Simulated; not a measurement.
Step 1 of the relaxation of Au on the Ga site in wurtzite GaN, charge 0: positions (Å) and forces (eV/Å). All values below come from PBE, PAW (plane waves to 420 eV). 2×2×2 shifted k-points, no spin polarisation. The relaxation began from the geometry relaxed at the charge before, with small random moves. Other starts of this defect can end lower.

```
96
Lattice="9.6554 0.0000 0.0000 0.0000 11.1491 0.0000 0.0000 0.0000 10.4862" Properties=species:S:1:pos:R:3:forces:R:3 pbc="T T T"
Au    -0.0086     2.1209     5.4901   -0.0302    0.1135   -0.0838
Ga     0.0003     3.7100     2.4987    0.0780    0.5058   -0.0475
Ga     1.5838     0.9499     2.6505    0.6773   -0.5485   -0.5973
Ga     1.6328     4.6462     5.2421    0.1220    0.2940   -0.3789
N      0.0240     1.8314     1.9579   -0.5085    0.3893    0.0768
N      0.0072     3.9430     4.3954   -0.0731   -0.4815    0.2660
N      1.7529     0.8205     4.5498   -0.3896    0.5461    0.2206
N      1.6367     4.6578     1.9352   -0.0934   -0.1028    0.0516
Ga    -0.0014     1.8320    10.4665    0.0563   -0.1734   -0.2544
Ga    -0.0369     3.6888     7.8675    0.6528    0.5520    0.3659
Ga     1.6707     0.9025     7.9125   -0.4694   -0.5372    0.5081
Ga     1.6250     4.6469    10.4656    0.1555    0.0770   -0.0954
N     -0.0104     1.7663     7.5658   -0.1213   -0.5574   -0.7631
N      0.0020     3.7234     9.8581   -0.0501   -0.1966   -0.1432
N      1.6348     0.8944     9.8873   -0.0341    0.1624   -0.0301
N      1.6378     4.6464     7.2058   -0.7746   -0.3207    0.0315
Ga    -0.0013     7.4312     5.2349    0.1629    0.1492    0.0575
Ga    -0.0021     9.2852     2.6383    0.0560   -0.0265   -0.0795
Ga     1.6137     6.4994     2.6233    0.0307    0.0810   -0.1594
Ga     1.6178    10.2008     5.2603   -0.0061   -0.0944    0.1923
N      0.0023     7.4213     1.9727   -0.0718    0.0066    0.0950
N      0.0338     9.2907     4.6140   -0.6653   -0.0537   -0.0452
N      1.6287     6.5383     4.5914   -0.1300   -0.4466    0.0895
N      1.6023    10.2016     1.9775    0.0221    0.2289    0.2502
Ga     0.0036     7.4237    10.4850   -0.0275   -0.0112   -0.0280
Ga     0.0001     9.2783     7.8661   -0.1456    0.1525    0.0457
Ga     1.6110     6.4960     7.8511   -0.0190    0.1274    0.0771
Ga     1.6086    10.1970    10.5080    0.0823   -0.0166   -0.0653
N     -0.0048     7.4261     7.2127    0.0380   -0.1221   -0.1051
N      0.0018     9.2771     9.8387   -0.1212    0.0529   -0.0143
N      1.6120     6.5061     9.8191   -0.0342   -0.0940    0.0428
N      1.5945    10.2154     7.2310    0.3080   -0.1851   -0.0667
Ga     3.1878     1.8522     5.2117    0.5478   -0.0768    0.7102
Ga     3.2216     3.7180     2.6159    0.0204   -0.1364   -0.1229
Ga     4.8290     0.9316     2.6407   -0.0655    0.0005   -0.2454
Ga     4.8317     4.6359     5.2320   -0.1812    0.1556    0.2470
N      3.2273     1.8611     1.9666   -0.1479    0.0133    0.3103
N      3.2357     3.6896     4.6018   -0.2998    0.3844   -0.2077
N      4.8255     0.9354     4.6037   -0.1325   -0.1267    0.0739
N      4.8272     4.6414     1.9629    0.0133    0.0898    0.1469
Ga     3.2282     1.8488    10.4938   -0.0215    0.0253    0.0279
Ga     3.2129     3.6942     7.8442    0.2227   -0.0091    0.2889
Ga     4.8258     0.9189     7.8587   -0.2824   -0.1070    0.3014
Ga     4.8261     4.6376    10.4796    0.0107   -0.0672   -0.0798
N      3.1896     1.8294     7.2453    0.5807    0.3156   -0.7354
N      3.2252     3.7078     9.8242   -0.0652   -0.0644   -0.0582
N      4.8307     0.9201     9.8410   -0.0477   -0.0119   -0.0933
N      4.8223     4.6282     7.2108    0.1090   -0.0412   -0.0806
Ga     3.2321     7.4319     5.2429    0.0268    0.0344    0.0359
Ga     3.2186     9.2985     2.6349   -0.0241   -0.0627   -0.2125
Ga     4.8278     6.4975     2.6200   -0.0297    0.1085   -0.1749
Ga     4.8267    10.2317     5.2437   -0.0624   -0.1108    0.0010
N      3.2214     7.4373     1.9652    0.0154   -0.0649    0.1662
N      3.2281     9.2770     4.6000    0.1712    0.0521    0.1128
N      4.8281     6.4972     4.5924   -0.0042   -0.1098   -0.0181
N      4.8304    10.2258     1.9841    0.0011   -0.0640    0.0014
Ga     3.2193     7.4188    10.4837    0.0601    0.1352   -0.0367
Ga     3.2212     9.2685     7.8595   -0.0918    0.1741    0.1472
Ga     4.8217     6.4807     7.8583    0.0539   -0.0333    0.1088
Ga     4.8241    10.2164    10.4892   -0.0001   -0.0215    0.0640
N      3.2268     7.4189     7.2153   -0.0787    0.0139   -0.0705
N      3.2222     9.2812     9.8375   -0.0114   -0.0823   -0.0101
N      4.8281     6.4853     9.8331   -0.0211    0.0955   -0.0159
N      4.8318    10.2073     7.2204   -0.1150    0.0374   -0.0865
Ga     6.4129     1.8509     5.2568    0.2177    0.0656    0.0989
Ga     6.4341     3.7197     2.6150   -0.0745   -0.1194    0.0041
Ga     8.0622     0.9592     2.6479   -0.3111   -0.4534   -0.5143
Ga     8.0407     4.6933     5.2066   -0.3262   -0.5390   -0.0402
N      6.4235     1.8614     1.9678    0.2727    0.1035    0.2643
N      6.4053     3.7093     4.6093    0.7014    0.0463   -0.2930
N      7.9132     0.8252     4.5612   -0.0927    0.9623    0.2823
N      8.0212     4.6604     1.9326    0.0703   -0.2293    0.0754
Ga     6.4238     1.8555    10.4960    0.0184   -0.0389   -0.0333
Ga     6.4443     3.7006     7.8515   -0.3793    0.0737    0.1315
Ga     7.9725     0.8639     7.9125    0.1716    0.1500    0.3386
Ga     8.0348     4.6467    10.4573   -0.1529    0.1129    0.0508
N      6.4141     1.8484     7.2526    0.2302   -0.0772   -0.5237
N      6.4340     3.7092     9.8208    0.0468   -0.0124    0.0283
N      8.0145     0.8971     9.8834    0.0257    0.0444    0.0272
N      8.0431     4.6046     7.1901    0.1156    0.4729   -0.0633
Ga     6.4193     7.4391     5.2409   -0.0240   -0.0525    0.1171
Ga     6.4405     9.2917     2.6345   -0.0483    0.0249   -0.2158
Ga     8.0413     6.4955     2.6200    0.0627    0.1712   -0.2316
Ga     8.0289    10.2089     5.2678    0.4258   -0.3820   -0.3465
N      6.4372     7.4339     1.9686   -0.0188   -0.0490    0.0904
N      6.4232     9.2789     4.5985   -0.0113    0.0303    0.0787
N      8.0319     6.5342     4.5936    0.0023    0.0584   -0.0679
N      8.0486    10.2091     1.9821    0.0213    0.1737    0.1783
Ga     6.4313     7.4211    10.4803    0.0255    0.0052    0.0087
Ga     6.4260     9.2677     7.8673    0.0328   -0.0251    0.0127
Ga     8.0468     6.4910     7.8458    0.0013   -0.0323    0.1466
Ga     8.0374    10.1929    10.5025    0.0532    0.0128    0.0711
N      6.4318     7.4106     7.2187    0.0040    0.0239   -0.1285
N      6.4292     9.2762     9.8348    0.0125    0.0024    0.0467
N      8.0478     6.5051     9.8216   -0.0196   -0.0724   -0.0487
N      8.0240    10.2115     7.1968    0.1187   -0.3676    0.5468
```

The cell's energy here lies 0.41 eV above the relaxed end, reached after 6 steps.
